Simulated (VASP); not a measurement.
**MgO: stress against strain**

MgO (rock salt, Fm-3m, 9.227 Å³/atom and stress up to 0.22 GPa in the relaxed cell, cube axes along x, y and z) under an equal strain ε along x and y, with z held. r2SCAN in VASP (plane waves, PAW), 600 eV, 12×12×12 Γ-centred mesh, Gaussian smearing 0.05 eV; ions are relaxed, or left where forces stay under 0.02 eV/Å, within the symmetry of each cell. Stress is positive for a compressed cell.

Here s stands for strain and y for stress xx.

```
strain (%)  stress xx (GPa)
----------  ---------------
-3.00                     ?
-1.50                  6.66
-1.00                  4.22
-0.50                  1.93
0.00                  -0.22
0.50                  -2.23
1.00                  -4.11
1.50                  -5.88
```

### Question
Fit y against s with a straight line, and predict the withheld value at s = -3.00.

### Answer
Means: s 0, y 0.053. About the means, the sum of products is -29.220 and the sum of squares of s is 7.0000; the slope is their ratio. Least squares gives y = 0.053 - 4.1743·s. Residuals (row less fit): 0.346, -0.007, -0.210, -0.273, -0.196, 0.011, 0.328; standard error 0.277 (degrees of freedom: 5). The slope gives the elastic constants C11 + C12 = 417 ± 10 GPa (± standard error of the fit, which holds the terms cut off). At the withheld row, y = 0.053 - 4.1743 × (-3.0) = 12.576 GPa. The calculation gives 14.99 GPa, 2.414 GPa above the prediction (11.6 % of the range of y in the table). The row lies outside the fitted rows, so this is an extrapolation. From the scatter of the fitted rows alone, a prediction at this place has a standard error of 0.432 GPa, so the miss is 5.6 times that.

A polynomial of degree 2 through the 12 other runs of the series gives 14.81 there, so most of the miss is curvature that the fit leaves out. Rows are the converged runs of the series near zero and its far end, less any whose ions stayed unrelaxed beside relaxed ones; series whose fitted rows scatter by over a few per cent of the range, as at a crossing or softening among them, aren't shown in this form. Most that stay on the fit to the last digits aren't either.
